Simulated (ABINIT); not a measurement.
A self-consistent single point of LiBr (Fm-3m, 2 atoms in the cell) with ABINIT

Computed with PBE, norm-conserving pseudopotentials (PseudoDojo nc-sr-05 PBE standard) (plane waves; ABINIT).

The input file:

```
# LiBr, PseudoDojo nc-sr-05 PBE standard
pp_dirpath "./"
pseudos "Li.upf, Br.upf"
acell 7.3760105761 7.3760105761 7.3760105761
rprim
        -0.0000000000    0.7071067812    0.7071067812
         0.7071067812    0.0000000000    0.7071067812
         0.7071067812    0.7071067812    0.0000000000
natom 2
ntypat 2
znucl 3 35
typat 1 2
xcart
         0.0000000000    0.0000000000    0.0000000000
         2.7599910000    2.7599910000    2.7599910000
      Angstrom
ecut 74 Ry
occopt 3
tsmear 0.00073499
nband 10
kptopt 1
ngkpt 10 10 10
nshiftk 1
shiftk 0 0 0
nstep 50
tolvrs 1.0e-12
prtwf 0
prtden 0
enunit 1
```

Output, abridged:

```
 Symmetries : space group Fm -3 m (#225); Bravais cF (face-center cubic)

 -outvars: echo values of preprocessed input variables --------
            acell      7.3760105761E+00  7.3760105761E+00  7.3760105761E+00 Bohr
             ecut      3.70000000E+01 Hartree
           enunit           1
              ixc     -101130
         kptrlatt       10    0    0      0   10    0      0    0   10
          kptrlen      7.37601058E+01
            natom           2
            nband          10
            ngfft          45      45      45
             nkpt          47
            nstep          50
             nsym          48
           ntypat           2
           occopt           3
            rprim     -0.0000000000E+00  7.0710678120E-01  7.0710678120E-01
                       7.0710678120E-01  0.0000000000E+00  7.0710678120E-01
                       7.0710678120E-01  7.0710678120E-01  0.0000000000E+00
          spgroup         225
           tolvrs      1.00000000E-12
           tsmear      7.34990000E-04 Hartree
            typat      1  2
             xred      0.0000000000E+00  0.0000000000E+00  0.0000000000E+00
                       5.0000000000E-01  5.0000000000E-01  5.0000000000E-01
            znucl        3.00000   35.00000

== DATASET  1 ==================================================================

 Real(R)+Recip(G) space primitive vectors, cartesian coordinates (Bohr,Bohr^-1):
 R(1)=  0.0000000  5.2156271  5.2156271  G(1)= -0.0958657  0.0958657  0.0958657
 R(2)=  5.2156271  0.0000000  5.2156271  G(2)=  0.0958657 -0.0958657  0.0958657
 R(3)=  5.2156271  5.2156271  0.0000000  G(3)=  0.0958657  0.0958657 -0.0958657
 Unit cell volume ucvol=  2.8375897E+02 bohr^3
 Angles (23,13,12)=  6.00000000E+01  6.00000000E+01  6.00000000E+01 degrees

 getcut: wavevector=  0.0000  0.0000  0.0000  ngfft=  45  45  45
         ecut(hartree)=     37.000   => boxcut(ratio)=   2.17854

12 -101130 1 -1 1944                          pspcod,pspxc,lmax,lloc,mmax
     nproj     2     2     0

12 -101130 2 -1 1098                          pspcod,pspxc,lmax,lloc,mmax
     nproj     2     2     2

   1.43920502E+02                                ecore*ucvol(ha*bohr**3)

_setup2: Arith. and geom. avg. npw (full set) are    3050.019    3050.002

--- !BeginCycle
solver: {iscf: 7, nstep: 50, nline: 4, wfoptalg: 0, }
tolerances: {tolvrs: 1.00E-12, }
...

     iter   Etot(hartree)      deltaE(h)  residm     vres2
 ETOT  1  -23.037647023820    -2.304E+01 9.248E-02 3.045E+01
 ETOT  2  -23.051083415419    -1.344E-02 6.481E-04 1.433E+00
 ETOT  3  -23.051157864133    -7.445E-05 2.202E-04 1.006E-01
 ETOT  4  -23.051159641467    -1.777E-06 6.814E-05 4.729E-03
 ETOT  5  -23.051159752798    -1.113E-07 8.092E-05 1.017E-04
 ETOT  6  -23.051159754950    -2.152E-09 7.592E-05 2.554E-06
 ETOT  7  -23.051159755044    -9.356E-11 8.885E-05 9.371E-08
 ETOT  8  -23.051159755048    -3.723E-12 7.085E-05 8.596E-10
 ETOT  9  -23.051159755048    -4.832E-13 8.140E-05 4.046E-12
 ETOT 10  -23.051159755048     4.228E-13 5.773E-05 1.917E-14

 At SCF step   10       vres2   =  1.92E-14 < tolvrs=  1.00E-12 =>converged.

 Cartesian components of stress tensor (hartree/bohr^3)
  sigma(1 1)=  4.74895247E-06  sigma(3 2)=  0.00000000E+00
  sigma(2 2)=  4.74895247E-06  sigma(3 1)=  0.00000000E+00
  sigma(3 3)=  4.74895247E-06  sigma(2 1)=  0.00000000E+00

 ----iterations are completed or convergence reached----

 reduced coordinates (array xred) for    2 atoms
       0.000000000000      0.000000000000      0.000000000000
       0.500000000000      0.500000000000      0.500000000000
 cartesian forces (eV/Angstrom) at end:
    1     -0.00000000000000    -0.00000000000000    -0.00000000000000
    2     -0.00000000000000    -0.00000000000000    -0.00000000000000
 frms,max,avg= 0.0000000E+00 0.0000000E+00   0.000E+00  0.000E+00  0.000E+00 e/A
 length scales=  7.376010576100  7.376010576100  7.376010576100 bohr
              =  3.903216687191  3.903216687191  3.903216687191 angstroms
 Fermi (or HOMO) energy (eV) =   3.98800   Average Vxc (eV)=  -8.48087
 Eigenvalues (   eV  ) for nkpt=  47  k points:
 kpt#   1, nband= 10, wtk=  0.00100, kpt=  0.0000  0.0000  0.0000 (reduced coord)
 -43.82122  -12.85205    0.54711    0.54711    0.54711    5.44141   11.05773   11.05773
  11.05773   12.75038
 prteigrs : prtvol=0 or 1, do not print more k-points.

--- !EnergyTerms
comment             : Components of total free energy in Hartree
kinetic             :  9.58557151559324E+00
hartree             :  3.29059846206943E+00
xc                  : -6.89782069590307E+00
Ewald energy        : -1.49402351669073E+01
psp_core            :  5.07192790788320E-01
local_psp           : -1.21550857565662E+01
non_local_psp       : -2.44138090412226E+00
internal            : -2.30511597550478E+01
'-kT*entropy'       :  3.13599720839525E-16
total_energy        : -2.30511597550478E+01
total_energy_eV     : -6.27253956512789E+02
band_energy         : -4.29508193849344E+00
...

-Cartesian components of stress tensor (GPa)         [Pressure= -1.3972E-01 GPa]
- sigma(1 1)=  1.39718982E-01  sigma(3 2)=  0.00000000E+00
- sigma(2 2)=  1.39718982E-01  sigma(3 1)=  0.00000000E+00
- sigma(3 3)=  1.39718982E-01  sigma(2 1)=  0.00000000E+00

 Calculation completed.
```

The run converged in 10 iterations.

The starting cell comes from a database of computed structures (which also holds hypothetical and non-ambient phases and stackings), without a prior relaxation at this level. Its lattice was rescaled by a random factor within 2.5 % of one.

Cost on one core of a shared machine: roughly 50 s.
